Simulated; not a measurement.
Consider MgF2 in the rutile structure (space group P4_2/mnm, No. 136; a = 4.6389 Å, c = 3.0624 Å). Axes: x, y, z lie along a, b, c of the conventional cell.

Computed with PBEsol/PAW, spin-orbit coupling left out.

Strains are applied to the cell and any free atomic positions relax; under biaxial strain the out-of-plane vector relaxes too; under stress the whole cell relaxes.

One change was made to it. Results:

The valence-band top at Γ (three highest levels, from the VBM) becomes 0.00, -0.01, -0.49 eV (base: 0.00, -0.32, -0.32 eV); the band gap decreases by 0.19 eV (6.89 eV → 6.70 eV); the volume per atom grows by 0.30 Å³ (10.98 Å³ → 11.28 Å³).

Problem. Which change produced these results?
A) uniaxial stress, 8 GPa tension along x
B) biaxial strain −3.88 %, plane normal [001], relaxed out of plane
C) tensor shear ε_yz = +0.80 %
D) biaxial strain +1.94 %, plane normal [001], relaxed out of plane

Solution. A, uniaxial stress, 8 GPa tension along x. For comparison, the band gap in the other runs: biaxial strain +1.94 %, plane normal [001], relaxed out of plane gives 6.75 eV; tensor shear ε_yz = +0.80 % gives 6.89 eV; biaxial strain −3.88 %, plane normal [001], relaxed out of plane gives 7.14 eV.

Beyond what the load breaks, stability against distortions was not tested. The base started in Pnnm and relaxed to P4_2/mnm at this level.
